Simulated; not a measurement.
We look at the formation energy of BeAg (CsCl type, Pm-3m) from the elements. Reaction: Be (hcp) + Ag (fcc) → BeAg (CsCl type). A negative value means that the right-hand side lies lower. The value is per atom of the solid.

BeAg (CsCl type, Pm-3m), 2 atoms in the cell; this is a structure built by hand that this text hasn't matched to a measured one, k-point mesh 16×16×16 on the run's own vectors.
```xyz
2
Lattice="2.9474 0.0000 0.0000 0.0000 2.9474 0.0000 0.0000 0.0000 2.9474" Properties=species:S:1:pos:R:3 pbc="T T T"
Be     0.0000     0.0000     0.0000
Ag     1.4737     1.4737     1.4737
```

Be (hcp, P6₃/mmc), 2 atoms in the cell, k-point mesh 30×30×16 on the run's own vectors. Conventional cell: a = 2.264 Å, b = 2.264 Å, c = 3.563 Å, α = 90.00°, β = 90.00°, γ = 120.00°.

Ag (fcc, Fm-3m), 1 atom in the cell, k-point mesh 26×26×26 on the run's own vectors. Conventional cell: a = 4.1479 Å, b = 4.1479 Å, c = 4.1479 Å, α = 90.00°, β = 90.00°, γ = 90.00°.

Plane-wave PAW calculations with the program, its default PAW set, cutoff 420 eV, 500 eV for r2SCAN. The structures are at rest with PBE; other levels are single points on them. Neutral cells; Fermi-Dirac smearing of at most 0.10 eV in the solids, energies taken to zero width. The lattices are those relaxed with PBE, so at other levels the solids can be strained, which adds to the spread. A dispersion term (D3(BJ), or D4 for r2SCAN) was computed beside these levels and is taken off wherever the name lacks it. Nuclei at rest; no vibrational terms.

Task: Predict the value from PBE.

Result: 0.16 eV/atom, for Be (hcp) + Ag (fcc) → BeAg (CsCl type).

Task: How does the value move with the functional?

Result: 
```tsv
Method	value (eV/atom)	less PBE
r2SCAN	0.19	0.03
```

The levels span 0.03 eV/atom, from PBE (0.16) to r2SCAN (0.19).
